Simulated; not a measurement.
## Effect of tensor shear ε_xy = +1.71 % on CaO

The parent structure is CaO in the rock salt structure (space group Fm-3m, No. 225; a = 4.831 Å). Axes: x, y, z lie along the cube axes.

The change: tensor shear ε_xy = +1.71 % (engineering shear γ = 0.0342), atoms relaxed at fixed cell.

Level of theory: PBE (PAW, no spin-orbit coupling). Γ-centred 12×12×12 mesh, Fermi–Dirac width 0.05 eV.

| quantity | base | changed | shift |
|---|---|---|---|
| volume per atom | 14.09 Å³ | 14.09 Å³ | 0.00 Å³ |
| space group | Fm-3m (No. 225) | Immm (No. 71) | – |
| shortest interatomic distance | 2.415 Å | 2.415 Å | 0.000 Å |
| energy relative to the base (free energy F) | 0 meV/atom | +3.9 meV/atom | +3.9 meV/atom |
| pressure (mean of the normal stresses, compression positive) | 0.00 GPa | 0.00 GPa | 0.00 GPa |
| band gap | 3.66 eV | 3.59 eV | -0.07 eV |
| gap character | – | indirect, Γ → X | – |
| smallest direct gap | 4.03 eV | 3.95 eV | -0.089 eV |
| valence-band top at Γ (three highest levels, from the VBM) | 0.00, 0.00, 0.00 eV | 0.00, -0.06, -0.11 eV | – |
| stress (xx, yy, zz, yz, xz, xy; compression positive) | – | (0.04, 0.04, -0.07, 0.00, 0.00, -2.59) GPa | – |

The cells carry an imposed strain or load. Whether these cells are dynamically stable was not tested. k-point labels follow each cell's own Brillouin zone.
